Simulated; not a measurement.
Starting structure for CO on the 1x1 (100) surface of rock-salt TiC (cut with top plane C + Ti), one in a 2x2 cell, started at the site 'top C'.

Host crystal: rock-salt TiC, a metal or without a clear band gap (PBE).

```
CELL_PARAMETERS angstrom
      6.12783     0.00000     0.00000
      0.00000     6.12783     0.00000
      0.00000     0.00000    25.50000
ATOMIC_POSITIONS crystal
  C  0.00000 0.00000 0.37102
  C  0.00000 0.50000 0.37102
  C  0.50000 0.00000 0.37102
  C  0.50000 0.50000 0.37102
  Ti 0.25000 0.25000 0.37574
  Ti 0.25000 0.75000 0.37574
  Ti 0.75000 0.25000 0.37574
  Ti 0.75000 0.75000 0.37574
  C  0.25000 0.25000 0.45751
  C  0.25000 0.75000 0.45751
  C  0.75000 0.25000 0.45751
  C  0.75000 0.75000 0.45751
  Ti 0.00000 0.00000 0.45820
  Ti 0.00000 0.50000 0.45820
  Ti 0.50000 0.00000 0.45820
  Ti 0.50000 0.50000 0.45820
  C  0.00000 0.00000 0.54249
  C  0.00000 0.50000 0.54249
  C  0.50000 0.00000 0.54249
  C  0.50000 0.50000 0.54249
  Ti 0.25000 0.25000 0.54180
  Ti 0.25000 0.75000 0.54180
  Ti 0.75000 0.25000 0.54180
  Ti 0.75000 0.75000 0.54180
  C  0.25000 0.25000 0.62898
  C  0.25000 0.75000 0.62898
  C  0.75000 0.25000 0.62898
  C  0.75000 0.75000 0.62898
  Ti 0.00000 0.00000 0.62426
  Ti 0.00000 0.50000 0.62426
  Ti 0.50000 0.00000 0.62426
  Ti 0.50000 0.50000 0.62426
  C  0.25000 0.25000 0.70271
  O  0.25000 0.25000 0.74781
```

The numbers are results of PBE (plane waves to 420 eV, PAW), not measurements.

Model: 34-atom slab, 6.6 Å thick at the start under the adsorbate (thin: gaps and levels are the slab's own), 5x5x1 mesh, Fermi-Dirac 0.1 eV, dipole correction, 16 atoms held, the rest relaxed; start symmetry kept, larger cells not searched; no spin, no spin-orbit, no U, no dispersion correction. Held atoms (counted from 1): 1, 2, 3, 4, 5, 6, 7, 8, 9, 10, 11, 12, 13, 14, 15, 16.

Which atoms move most when this structure relaxes, how far, and what energy is gained?

the energy falls by 2.74 eV. At the end it is bonded to C. In PBE it is, or lies within 0.03 eV of, the lowest of the starts that converged. Moves over a fifth of the largest (Å, atoms counted from 1):

```json
[
 {"atom": "C33", "Δx": "0.00", "Δy": "0.00", "Δz": "-0.34"},
 {"atom": "O34", "Δx": "0.00", "Δy": "0.00", "Δz": "-0.31"},
 {"atom": "C25", "Δx": "0.00", "Δy": "0.00", "Δz": "0.21"},
 {"atom": "Ti29", "Δx": "-0.05", "Δy": "-0.05", "Δz": "-0.02"},
 {"atom": "Ti30", "Δx": "-0.05", "Δy": "0.05", "Δz": "-0.02"},
 {"atom": "Ti31", "Δx": "0.05", "Δy": "-0.05", "Δz": "-0.02"},
 {"atom": "Ti32", "Δx": "0.05", "Δy": "0.05", "Δz": "-0.02"}
]
```

Path of the relaxation:

```csv
step,E − E_final (eV),largest force component (eV/Å)
1,2.743,3.809
2,1.620,6.652
3,0.440,5.402
5,0.022,0.931
6,0.002,0.112
7,0.000,0.035
8,0.000,0.010
```
